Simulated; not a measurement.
**(MgSe)7/(CdSe)7 rock salt (110) superlattice on CdSe (CdSe held in this type, which need not be the stable form)**

A (110) superlattice of 7 layers of MgSe and 7 of CdSe (both in the rock salt type), in-plane lattice that of CdSe; the cell holds Mg7Se14Cd7 (CdSe held in this type, which need not be the stable form).

Computed with PBE (plane waves to 420 eV, PAW). Scalar-relativistic, without spin–orbit coupling; PBE gaps are too small against experiment. Its k-point mesh 8×6×1, Fermi–Dirac width 0.01 eV.

period: 27.57 Å
in-plane lattice vector: 4.056 Å
PBE gap of the superlattice over the mesh and listed points off it: under 0.05 eV, a closing that PBE's small gaps can cause

```xyz
28
Lattice="4.0561 0.0000 0.0000 0.0000 5.7390 0.0000 0.0000 0.0000 27.5676" Properties=species:S:1:pos:R:3 pbc="T T T"
Mg     0.0000     0.0000    -0.0439
Se     0.0000     2.8695    -0.0043
Mg     2.0280     2.8695     1.8786
Se     2.0280     0.0000     1.8671
Mg     0.0000     0.0000     3.7773
Se     0.0000     2.8695     3.7838
Mg     2.0280     2.8695     5.6900
Se     2.0280     0.0000     5.6900
Mg     0.0000     0.0000     7.6028
Se     0.0000     2.8695     7.5963
Mg     2.0280     2.8695     9.5015
Se     2.0280     0.0000     9.5130
Mg     0.0000     0.0000    11.4240
Se     0.0000     2.8695    11.3843
Cd     2.0280     2.8695    13.4039
Se     2.0280     0.0000    13.3513
Cd     0.0000     0.0000    15.4063
Se     0.0000     2.8695    15.4233
Cd     2.0280     2.8695    17.4493
Se     2.0280     0.0000    17.4392
Cd     0.0000     0.0000    19.4738
Se     0.0000     2.8695    19.4738
Cd     2.0280     2.8695    21.4984
Se     2.0280     0.0000    21.5085
Cd     0.0000     0.0000    23.5414
Se     0.0000     2.8695    23.5244
Cd     2.0280     2.8695    25.5438
Se     2.0280     0.0000    25.5964
```
